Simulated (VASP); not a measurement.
## TlBr: energy against strain

TlBr (CsCl type, Pm-3m, 33.110 Å³/atom and stress up to 0.08 GPa in the relaxed cell, cube axes along x, y and z) under a strain ε along a cube axis (axis z), the other axes held. PBE in VASP (plane waves, PAW), 480 eV, 8×8×8 Γ-centred mesh, Gaussian smearing 0.05 eV; ions are relaxed, or left where forces stay under 0.02 eV/Å, within the symmetry of each cell.

Here s stands for strain and y for E less E0.

| strain (%) | E less E0 (meV/atom) |
|---|---|
| -1.50 | 1.21 |
| -1.00 | 0.61 |
| -0.50 | 0.21 |
| 0.00 | 0.00 |
| 0.50 | -0.02 |
| 1.00 | 0.15 |
| 1.50 | 0.49 |
| 3.00 | ? |

Using a parabola, estimate the missing y at s = 3.00 from the other rows, showing the fit.

Least squares gives y = 0.001 - 0.2364·s + 0.3776·s². Residuals (row less fit): 0.005, -0.005, -0.004, -0.001, 0.003, 0.008, -0.006; standard error 0.006 (degrees of freedom: 4). Twice the quadratic coefficient over the volume, 2 × 0.3776 meV × 10⁴ × 0.1602 / 33.110 Å³, is the elastic constant C11 = 36.5 ± 0.3 GPa (± standard error of the fit, which holds the terms cut off). The linear term isn't a property of TlBr: at the true minimum it would vanish, as the stress is zero there, and here it reflects the stress left in the cell and a plane-wave basis that changes with the cell. At the withheld row, y = 0.001 - 0.2364 × 3.0 + 0.3776 × 3.0² = 2.690 meV/atom. The calculation gives 2.54 meV/atom, 0.150 meV/atom below the prediction (5.9 % of the range of y in the table with this row filled in). The row lies outside the fitted rows, so this is an extrapolation. From the scatter of the fitted rows alone, a prediction at this place has a standard error of 0.025 meV/atom, so the miss is 6.0 times that.

A polynomial of degree 3 through the 12 other runs of the series gives 2.53 there, so most of the miss is curvature that the fit leaves out. The ions stay on their symmetric sites in the two-atom cell, so a polar shift against the symmetry isn't tried. Spin-orbit coupling is left out, which can shift these values for the heavy elements here. Rows are the converged runs of the series near zero and its far end, less any whose ions stayed unrelaxed beside relaxed ones; series whose fitted rows scatter by over a few per cent of the range, as at a crossing or softening among them, aren't shown in this form. Most that stay on the fit to the last digits aren't either.
